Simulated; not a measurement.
Worked example: self-consistent single point of a (001) slab of Co (cut from a parent of space group no. 194; 4 atoms in the cell) in the unnamed code.

Computed with LDA (PW92), default PAW files made with PBE (plane waves; the unnamed code).

```yaml
crystal:
  lattice:
    - [2.52255, 0.00000, 0.00000]
    - [-1.26127, 2.18459, 0.00000]
    - [0.00000, 0.00000, 20.13549]
  atoms:
    - { symbol: Co, position: [0.66667, 0.33333, 0.34764], spin: 3.0 }
    - { symbol: Co, position: [0.33333, 0.66667, 0.44922], spin: 3.0 }
    - { symbol: Co, position: [0.66667, 0.33333, 0.55078], spin: 3.0 }
    - { symbol: Co, position: [0.33333, 0.66667, 0.65236], spin: 3.0 }
```
(The spins are starting values, not results.)

Reference input (self-consistent single point, DFT, LDA (PW92), plane waves, default PAW files made with PBE): basis.ecutwfc = 420 eV; kpoints.mp_grid.grid = 14 14 1; hamiltonian.xc = lda; hamiltonian.pseudopotentials = {kind: paw} (the program's default PAW files); magnetization.spin_polarized = true; scf.occupations.method = fermi_dirac; scf.occupations.width = 0.1 eV. This run's input differs from it in these lines:

Unnamed-code input:
```diff
@@ -11,3 +11,3 @@
 basis:
-  ecutwfc: 420.0 eV
+  ecutwfc: 840.0 eV
 kpoints:
```

The program printed (abridged):

```
SCF iter   1: F=—  HF=-20248.053744 eV  |F-HF|=—  |Δ(HF+E_count)|=         —  Δρ=1.07e-1 (↑1.07e-1 ↓5.02e-2)  dr2=6.84e0  dr2_m=5.76e0  M=7.475 μB ∫|m|=7.701 μB  β_m=0.30  ethr=3.10e-3  ⟨swp⟩=12.1  Hψ=12499  notcnv=0  defer=27
Mixer restart at iter 1: flushing history
all-band conjugate gradients solve this SCF's bands
preconditioner: auto → LDOS
spin=Collinear: LDOS preconditioning applied to the charge; magnetization (m = ρ↑ − ρ↓) channel mixes plain (no charge-response kernel on spin).
   [... lines left out ...]
iter 17 met the thresholds in force, and the SCF goes on: an eigenvalue changes by 2.78 meV, over its tolerance of 1.00 meV (output.eigenvalues, Limitations)
SCF iter  17: F=-20248.775048 eV  HF=-20248.775048 eV  |F-HF|=5.89e-10  |Δ(HF+E_count)|=  2.91e-11  Δρ=4.16e-7 (↑7.65e-8 ↓4.16e-7)  dr2=5.28e-10  dr2_m=2.99e-11  M=6.692 μB ∫|m|=7.182 μB  β_m=1.00  ethr=1.00e-12  ⟨swp⟩=1.2  Hψ=5013  notcnv=0  κ⁻¹=7.2e-2(r=2)
SCF iter  18: F=-20248.775048 eV  HF=-20248.775048 eV  |F-HF|=8.00e-11  |Δ(HF+E_count)|=  2.91e-11  Δρ=6.96e-8 (↑1.88e-8 ↓6.96e-8)  dr2=7.10e-12  dr2_m=7.30e-13  M=6.692 μB ∫|m|=7.182 μB  ethr=1.00e-12  ⟨swp⟩=1.1  Hψ=4947  notcnv=0
SCF 1 converged in 18 iterations: F = -20248.775048 eV  dr2 = 7.10e-12
an eigenvalue changed by more than its tolerance at an iteration that met the thresholds in force, so the SCF went on 4 times, its first undamped step at …
Magnetization: 6.6920 μB (37.3460 up, 30.6540 down)
Absolute magnetization: 7.1835 μB (∫|ρ↑−ρ↓|, with the PAW one-centre terms)
Spin contamination: 0.1081 ħ² per cell (⟨S²⟩ above its minimum at these occupations)
Per-site moments (μB) at R_I (Å): [(1.755166943978206, 1.0356901732232418), (1.690225246536998, 1.035649579086765), (1.6902252465369971, 1.035649579086765), (1.7551669439782065, 1.0356901732232418)]
Free energy (F): -20248.775048 eV
Internal energy: -20248.621369 eV  (E = F + TS)
E sigma→0 (E₀):  -20248.698209 eV
   [... lines left out ...]
Fermi energy:    4.030737 eV
   [... lines left out ...]
  atom   4  Co    -0.00000000    -0.00000000    -1.14953530
--- Stress (GPa, compression-positive) ---
      -12.024954       0.000000      -0.000000
       -0.000000     -12.024954      -0.000000
       -0.000000      -0.000000      -8.938569
  P = ⅓ Tr σ = -10.9962 GPa (-109.962 kbar)
  The stress holds the Pulay correction. Without it, at fixed plane waves, as pw.x and ABINIT print it: P = -10.9969 GPa
```

The run converged in 18 iterations. 

The starting cell has typed, rounded lattice constants, without a prior relaxation at this level. The slab is cut from that crystal, and its faces are unrelaxed. Its lattice was rescaled by up to half a per cent. The magnetic order is the one reached from the typed start; others were not searched systematically. Forces in this geometry exceed 1 eV/Å.

These are the values that this program gave, and no reference: magnetic slabs can end in a higher state.

Cost on one core of a shared machine: roughly 2 min.
